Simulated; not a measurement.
wurtzite CdS, (0001) cell, strained to ZnS -3.0% (held in plane at the lattice of ZnS strained by -3 %): strain -11.12 and -11.12 % in plane, +9.49 % along the normal after relaxing.

```xyz
4
Lattice="3.7296 0.0000 0.0000 -1.8648 3.2299 0.0000 0.0000 0.0000 7.4770" Properties=species:S:1:pos:R:3 pbc="T T T"
Cd     0.0000     2.1533     0.1657
S      0.0000     2.1533     2.6457
Cd     1.8648     1.0766     3.9042
S      1.8648     1.0766     6.3842
```

Methods: PBE (plane waves to 420 eV, PAW); r2SCAN (plane waves to 500 eV, PAW); PBE with spin-orbit coupling (plane waves to 420 eV, PAW); HSE06 (plane waves to 420 eV, PAW); HSE06 with spin-orbit coupling (plane waves to 420 eV, PAW). Geometries and values that name no level are of the first. Values not marked SOC have no spin–orbit coupling; PBE gaps are too small against experiment. Its k-point mesh 12×12×4, Fermi–Dirac width 0.01 eV. HSE06 ran on meshes of its own (6×6×3); its edges and gaps are taken over the mesh and over extra points off it, mostly where PBE has its edges.

All levels ran on one geometry.

```json
[
 {"level": "PBE", "mesh": "12×12×4", "gap (eV)": "0.24", "valence edge over the mean potential (eV)": "2.53", "conduction edge (eV)": "2.77"},
 {"level": "r2SCAN", "mesh": "12×12×4", "gap (eV)": "0.65", "valence edge over the mean potential (eV)": "2.29", "conduction edge (eV)": "2.95"},
 {"level": "HSE06", "mesh": "6×6×3", "gap (eV)": "1.20", "valence edge over the mean potential (eV)": "1.91", "conduction edge (eV)": "3.11"},
 {"level": "PBE+SOC", "mesh": "12×12×4", "gap (eV)": "0.22", "valence edge over the mean potential (eV)": "2.56", "conduction edge (eV)": "2.77"},
 {"level": "HSE06+SOC", "mesh": "6×6×3", "gap (eV)": "1.17", "valence edge over the mean potential (eV)": "1.94", "conduction edge (eV)": "3.10"}
]
```
